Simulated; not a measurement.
A set of related cells and their work function (top / bottom face where they differ).

Cell A: a slab of Al2Cu (I4/mcm) cut along (110), 18 atoms, oblique cell of 4.88 × 4.93 Å (20.9 Å²), symmetry Cmm2 within 0.02 Å, 11.1 Å thick under 16 Å of vacuum, in-plane vectors held at the crystal's; planes from bottom to top: (Al2 | Al | Cu2 | Al) × 3; all atoms within 0.5 Å of the crystal's sites, in a cell too small to show a reconstruction; spin state with PBE: run without spin, k-point mesh 9×9×1.
```xyz
18
Lattice="4.8771 0.0000 0.0000 2.4385 4.2834 0.0000 0.0000 0.0000 27.4914" Properties=species:S:1:pos:R:3 pbc="T T T"
Al     2.4385     2.4073     8.0340
Al     4.8771     0.8926     8.0340
Al     2.4385     3.7916    10.9224
Al     4.8771     3.7916     9.3119
Al     4.8771     2.4335    12.3246
Al     2.4385     0.8663    12.3246
Al     4.8771     3.7916    15.2554
Al     2.4385     3.7916    13.6680
Al     2.4385     2.4143    16.5625
Al     4.8771     0.8856    16.5625
Al     2.4385     3.7916    19.1491
Al     4.8771     3.7916    18.0003
Cu     3.6578     1.6499    10.2015
Cu     1.2193     1.6499    10.2015
Cu     1.2193     1.6499    14.4427
Cu     3.6578     1.6499    14.4427
Cu     3.6578     1.6499    18.6819
Cu     1.2193     1.6499    18.6819
```

Cell B: a slab of Al2Cu (I4/mcm) cut along (110), 30 atoms, oblique cell of 4.88 × 4.93 Å (20.9 Å²), symmetry Cmm2 within 0.02 Å, 19.7 Å thick under 16 Å of vacuum, in-plane vectors held at the crystal's; planes from bottom to top: (Al2 | Al | Cu2 | Al) × 5; all atoms within 0.5 Å of the crystal's sites, in a cell too small to show a reconstruction; spin state with PBE: run without spin, k-point mesh 9×9×1.
```yaml
crystal:
  lattice:
    - [4.87709, 0.00000, 0.00000]
    - [2.43855, 4.28340, 0.00000]
    - [0.00000, 0.00000, 36.05822]
  atoms:
    - { symbol: Al, position: [0.21843, 0.56314, 0.22288] }
    - { symbol: Al, position: [0.89638, 0.20725, 0.22288] }
    - { symbol: Al, position: [0.05740, 0.88519, 0.30347] }
    - { symbol: Al, position: [0.55740, 0.88519, 0.25894] }
    - { symbol: Al, position: [0.71561, 0.56877, 0.34188] }
    - { symbol: Al, position: [0.39919, 0.20161, 0.34188] }
    - { symbol: Al, position: [0.55740, 0.88519, 0.42223] }
    - { symbol: Al, position: [0.05740, 0.88519, 0.37946] }
    - { symbol: Al, position: [0.21586, 0.56828, 0.46020] }
    - { symbol: Al, position: [0.89895, 0.20211, 0.46020] }
    - { symbol: Al, position: [0.05740, 0.88519, 0.54048] }
    - { symbol: Al, position: [0.55740, 0.88519, 0.49742] }
    - { symbol: Al, position: [0.71507, 0.56986, 0.57846] }
    - { symbol: Al, position: [0.39974, 0.20053, 0.57846] }
    - { symbol: Al, position: [0.55740, 0.88519, 0.65993] }
    - { symbol: Al, position: [0.05740, 0.88519, 0.61549] }
    - { symbol: Al, position: [0.21813, 0.56373, 0.69608] }
    - { symbol: Al, position: [0.89667, 0.20666, 0.69608] }
    - { symbol: Al, position: [0.05740, 0.88519, 0.76808] }
    - { symbol: Al, position: [0.55740, 0.88519, 0.73563] }
    - { symbol: Cu, position: [0.55740, 0.38519, 0.28306] }
    - { symbol: Cu, position: [0.05740, 0.38519, 0.28306] }
    - { symbol: Cu, position: [0.05740, 0.38519, 0.40099] }
    - { symbol: Cu, position: [0.55740, 0.38519, 0.40099] }
    - { symbol: Cu, position: [0.55740, 0.38519, 0.51928] }
    - { symbol: Cu, position: [0.05740, 0.38519, 0.51928] }
    - { symbol: Cu, position: [0.05740, 0.38519, 0.63727] }
    - { symbol: Cu, position: [0.55740, 0.38519, 0.63727] }
    - { symbol: Cu, position: [0.55740, 0.38519, 0.75498] }
    - { symbol: Cu, position: [0.05740, 0.38519, 0.75498] }
```

Cell C: a slab of Al2Cu (I4/mcm) cut along (110), 84 atoms, oblique cell of 4.88 × 4.93 Å (20.9 Å²), symmetry Cmm2 within 0.02 Å, 58.1 Å thick under 16 Å of vacuum, in-plane vectors held at the crystal's; planes from bottom to top: (Al2 | Al | Cu2 | Al) × 14; all atoms within 0.5 Å of the crystal's sites, in a cell too small to show a reconstruction; spin state with PBE: run without spin, k-point mesh 9×9×1.
```yaml
crystal:
  lattice:
    - [4.87709, 0.00000, 0.00000]
    - [2.43855, 4.28340, 0.00000]
    - [0.00000, 0.00000, 74.60881]
  atoms:
    - { symbol: Al, position: [0.21777, 0.56446, 0.10824] }
    - { symbol: Al, position: [0.89704, 0.20593, 0.10824] }
    - { symbol: Al, position: [0.05740, 0.88519, 0.14720] }
    - { symbol: Al, position: [0.55740, 0.88519, 0.12583] }
    - { symbol: Al, position: [0.71528, 0.56943, 0.16566] }
    - { symbol: Al, position: [0.39952, 0.20096, 0.16566] }
    - { symbol: Al, position: [0.55740, 0.88519, 0.20456] }
    - { symbol: Al, position: [0.05740, 0.88519, 0.18384] }
    - { symbol: Al, position: [0.21597, 0.56806, 0.22277] }
    - { symbol: Al, position: [0.89883, 0.20233, 0.22277] }
    - { symbol: Al, position: [0.05740, 0.88519, 0.26173] }
    - { symbol: Al, position: [0.55740, 0.88519, 0.24097] }
    - { symbol: Al, position: [0.71575, 0.56849, 0.27995] }
    - { symbol: Al, position: [0.39905, 0.20189, 0.27995] }
    - { symbol: Al, position: [0.55740, 0.88519, 0.31909] }
    - { symbol: Al, position: [0.05740, 0.88519, 0.29803] }
    - { symbol: Al, position: [0.21591, 0.56817, 0.33721] }
    - { symbol: Al, position: [0.89889, 0.20222, 0.33721] }
    - { symbol: Al, position: [0.05740, 0.88519, 0.37631] }
    - { symbol: Al, position: [0.55740, 0.88519, 0.35541] }
    - { symbol: Al, position: [0.71602, 0.56797, 0.39452] }
    - { symbol: Al, position: [0.39879, 0.20242, 0.39452] }
    - { symbol: Al, position: [0.55740, 0.88519, 0.43367] }
    - { symbol: Al, position: [0.05740, 0.88519, 0.41263] }
    - { symbol: Al, position: [0.21600, 0.56799, 0.45183] }
    - { symbol: Al, position: [0.89880, 0.20240, 0.45183] }
    - { symbol: Al, position: [0.05740, 0.88519, 0.49096] }
    - { symbol: Al, position: [0.55740, 0.88519, 0.47000] }
    - { symbol: Al, position: [0.71605, 0.56790, 0.50916] }
    - { symbol: Al, position: [0.39875, 0.20249, 0.50916] }
    - { symbol: Al, position: [0.55740, 0.88519, 0.54834] }
    - { symbol: Al, position: [0.05740, 0.88519, 0.52728] }
    - { symbol: Al, position: [0.21599, 0.56802, 0.56647] }
    - { symbol: Al, position: [0.89882, 0.20237, 0.56647] }
    - { symbol: Al, position: [0.05740, 0.88519, 0.60559] }
    - { symbol: Al, position: [0.55740, 0.88519, 0.58467] }
    - { symbol: Al, position: [0.71600, 0.56800, 0.62380] }
    - { symbol: Al, position: [0.39881, 0.20239, 0.62380] }
    - { symbol: Al, position: [0.55740, 0.88519, 0.66298] }
    - { symbol: Al, position: [0.05740, 0.88519, 0.64187] }
    - { symbol: Al, position: [0.21569, 0.56862, 0.68107] }
    - { symbol: Al, position: [0.89912, 0.20177, 0.68107] }
    - { symbol: Al, position: [0.05740, 0.88519, 0.72004] }
    - { symbol: Al, position: [0.55740, 0.88519, 0.69929] }
    - { symbol: Al, position: [0.71592, 0.56817, 0.73839] }
    - { symbol: Al, position: [0.39889, 0.20222, 0.73839] }
    - { symbol: Al, position: [0.55740, 0.88519, 0.77732] }
    - { symbol: Al, position: [0.05740, 0.88519, 0.75625] }
    - { symbol: Al, position: [0.21550, 0.56899, 0.79559] }
    - { symbol: Al, position: [0.89930, 0.20140, 0.79559] }
    - { symbol: Al, position: [0.05740, 0.88519, 0.83497] }
    - { symbol: Al, position: [0.55740, 0.88519, 0.81358] }
    - { symbol: Al, position: [0.71789, 0.56421, 0.85243] }
    - { symbol: Al, position: [0.39691, 0.20617, 0.85243] }
    - { symbol: Al, position: [0.55740, 0.88519, 0.88721] }
    - { symbol: Al, position: [0.05740, 0.88519, 0.87144] }
    - { symbol: Cu, position: [0.55740, 0.38519, 0.13729] }
    - { symbol: Cu, position: [0.05740, 0.38519, 0.13729] }
    - { symbol: Cu, position: [0.05740, 0.38519, 0.19419] }
    - { symbol: Cu, position: [0.55740, 0.38519, 0.19419] }
    - { symbol: Cu, position: [0.55740, 0.38519, 0.25129] }
    - { symbol: Cu, position: [0.05740, 0.38519, 0.25129] }
    - { symbol: Cu, position: [0.05740, 0.38519, 0.30857] }
    - { symbol: Cu, position: [0.55740, 0.38519, 0.30857] }
    - { symbol: Cu, position: [0.55740, 0.38519, 0.36585] }
    - { symbol: Cu, position: [0.05740, 0.38519, 0.36585] }
    - { symbol: Cu, position: [0.05740, 0.38519, 0.42317] }
    - { symbol: Cu, position: [0.55740, 0.38519, 0.42317] }
    - { symbol: Cu, position: [0.55740, 0.38519, 0.48049] }
    - { symbol: Cu, position: [0.05740, 0.38519, 0.48049] }
    - { symbol: Cu, position: [0.05740, 0.38519, 0.53782] }
    - { symbol: Cu, position: [0.55740, 0.38519, 0.53782] }
    - { symbol: Cu, position: [0.55740, 0.38519, 0.59513] }
    - { symbol: Cu, position: [0.05740, 0.38519, 0.59513] }
    - { symbol: Cu, position: [0.05740, 0.38519, 0.65244] }
    - { symbol: Cu, position: [0.55740, 0.38519, 0.65244] }
    - { symbol: Cu, position: [0.55740, 0.38519, 0.70974] }
    - { symbol: Cu, position: [0.05740, 0.38519, 0.70974] }
    - { symbol: Cu, position: [0.05740, 0.38519, 0.76701] }
    - { symbol: Cu, position: [0.55740, 0.38519, 0.76701] }
    - { symbol: Cu, position: [0.55740, 0.38519, 0.82407] }
    - { symbol: Cu, position: [0.05740, 0.38519, 0.82407] }
    - { symbol: Cu, position: [0.05740, 0.38519, 0.88089] }
    - { symbol: Cu, position: [0.55740, 0.38519, 0.88089] }
```

All numbers come from an electronic-structure code, plane waves with PAW, the program's default PAW set, cutoff 420 eV, 500 eV for r2SCAN. The structures are at rest with PBE, within the held lattices; other levels are single points on them. Neutral cells; Fermi-Dirac smearing of at most 0.10 eV in the solids, energies taken to zero width. The lattices are those relaxed with PBE, so at other levels the solids can be strained, which adds to the spread. Larger cells are relaxed from a start prepared with the learned potential CHGNet, on a coarser mesh till forces fall under 0.03 eV/Å, which some starts already meet. Cells are local rest points, mostly with their start's symmetry. No correction for cell size. A dispersion term ran beside these levels; it doesn't touch the electrons. Vacuum level less Fermi level; the slabs are metallic.

### Question
What does PBE give for the work function (top / bottom face where they differ) of each cell (eV)?

### Answer
| cell | PBE |
|---|---|
| A | 4.32 / 4.38 |
| B | 4.36 / 4.41 |
| C | 4.35 / 4.39 |

With PBE the top face's value differs by no more than 0.04 eV between the cells.

### Question
Does the picture change with the functional?

### Answer
```json
[
 {"cell": "A", "r2SCAN": "4.42 / 4.49"},
 {"cell": "B", "r2SCAN": "4.46 / 4.50"},
 {"cell": "C", "r2SCAN": "4.44 / 4.49"}
]
```

With r2SCAN the top face's value differs by no more than 0.04 eV between the cells.
